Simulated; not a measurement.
# Planar faults of Ag

In-plane lattice held at the perfect crystal's; energies per fault against the perfect crystal. Materials are held in the type named, stable or not.

All values below come from PBE (plane waves to 420 eV, PAW). No spin–orbit coupling.

```csv
fault,layers in the cell,energy (mJ/m²)
extrinsic fault in 3C,10,20
E fault in 2H,11,-20
I1 fault in 2H,12,-5
I2 fault in 2H,14,-15
intrinsic fault in 3C,8,20
twin boundary in 3C,12,(withheld)
```

Question: Some entries are withheld; supply them.

Answer: 
- twin boundary in 3C, energy (mJ/m²): 10
